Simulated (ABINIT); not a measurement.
Worked example: self-consistent single point of CsBr (Pm-3m, 2 atoms in the cell) in ABINIT.

Method of the run: LDA (PW92), PAW (JTH v2.0 LDA PAW) (plane waves; ABINIT).

```yaml
crystal:
  lattice:
    - [4.33816, 0.00000, 0.00000]
    - [0.00000, 4.33816, 0.00000]
    - [0.00000, 0.00000, 4.33816]
  atoms:
    - { symbol: Cs, position: [0.00000, 0.00000, 0.00000] }
    - { symbol: Br, position: [0.50000, 0.50000, 0.50000] }
```

Reference input (self-consistent single point, DFT, PBE, plane waves, PAW (JTH v2.0 PBE PAW)): pseudos = [Cs.GGA_PBE-JTH.xml, Br.GGA_PBE-JTH.xml]; ecut = 21 Ha; pawecutdg = 42 Ha; pawxcdev = 0; ixc = 11; occopt = 1; ngkpt = 6 6 6; nshiftk = 1; shiftk = 0 0 0; potentials = JTH v2.0 PBE PAW; nband = 11; kptopt = 1. This run's input differs from it in these lines:

```diff
@@ -1,4 +1,4 @@
-# CsBr, JTH v2.0 PBE PAW
+# CsBr, JTH v2.0 LDA PAW
 pp_dirpath "./"
-pseudos "Cs.GGA_PBE-JTH.xml, Br.GGA_PBE-JTH.xml"
+pseudos "Cs.LDA_PW-JTH.xml, Br.LDA_PW-JTH.xml"
 acell 4.3381640000 4.3381640000 4.3381640000 Angstrom
@@ -18,3 +18,3 @@
 pawxcdev 0
-ixc 11
+ixc 7
 occopt 1
```

Its files differ too (potentials: JTH v2.0 PBE PAW → JTH v2.0 LDA PAW).

Log, with long lists cut:

```
--- !BeginCycle
solver: {iscf: 17, nstep: 60, nline: 4, wfoptalg: 10, }
tolerances: {tolvrs: 1.00E-12, }
...

     iter   Etot(hartree)      deltaE(h)  residm     nres2
 ETOT  1  -34.404893960326    -3.440E+01 1.831E-02 6.690E-01
 ETOT  2  -34.415959052766    -1.107E-02 1.021E-03 1.165E-01
 ETOT  3  -34.415205505515     7.535E-04 7.269E-04 4.119E-02
 ETOT  4  -34.414884152939     3.214E-04 3.362E-04 1.721E-03
 ETOT  5  -34.414887272874    -3.120E-06 2.440E-04 1.403E-04
   [... 2 lines left out ...]
 ETOT  8  -34.414887743064    -1.407E-09 1.441E-04 2.714E-09
 ETOT  9  -34.414887743070    -5.713E-12 4.014E-05 1.684E-10
 ETOT 10  -34.414887743070    -7.319E-13 2.929E-05 6.711E-12
 ETOT 11  -34.414887743070     7.105E-15 7.425E-06 6.811E-13
 At SCF step   11       nres2   =  6.81E-13 < tolvrs=  1.00E-12 =>converged.

 Cartesian components of stress tensor (hartree/bohr^3)
  sigma(1 1)=  7.51061130E-05  sigma(3 2)=  0.00000000E+00
  sigma(2 2)=  7.51061130E-05  sigma(3 1)=  0.00000000E+00
  sigma(3 3)=  7.51061130E-05  sigma(2 1)=  0.00000000E+00

 ----iterations are completed or convergence reached----

 reduced coordinates (array xred) for    2 atoms
       0.000000000000      0.000000000000      0.000000000000
       0.500000000000      0.500000000000      0.500000000000
 cartesian forces (eV/Angstrom) at end:
    1     -0.00000000000000    -0.00000000000000    -0.00000000000000
    2     -0.00000000000000    -0.00000000000000    -0.00000000000000
 frms,max,avg= 0.0000000E+00 0.0000000E+00   0.000E+00  0.000E+00  0.000E+00 e/A
   [... lines left out ...]
 Fermi (or HOMO) energy (hartree) =  -0.05775   Average Vxc (hartree)=  -0.31516
   [... lines left out ...]
local_psp           : -1.47386389730467E+01
total_energy        : -3.44148875902315E+01
total_energy_eV     : -9.36476716716539E+02
...

-Cartesian components of stress tensor (GPa)         [Pressure= -2.2097E+00 GPa]
- sigma(1 1)=  2.20969776E+00  sigma(3 2)=  0.00000000E+00
- sigma(2 2)=  2.20969776E+00  sigma(3 1)=  0.00000000E+00
- sigma(3 3)=  2.20969776E+00  sigma(2 1)=  0.00000000E+00

 Calculation completed.
```

The run converged in 11 iterations. Against the reference run the pressure goes from 0.37 to -2.21 GPa and the gap on the mesh goes from 4.372 to 3.979 eV.

The starting cell comes from a database of computed structures (which also holds hypothetical and non-ambient phases and stackings), without a prior relaxation at this level. Its lattice was rescaled by a random factor within 2.5 % of one.
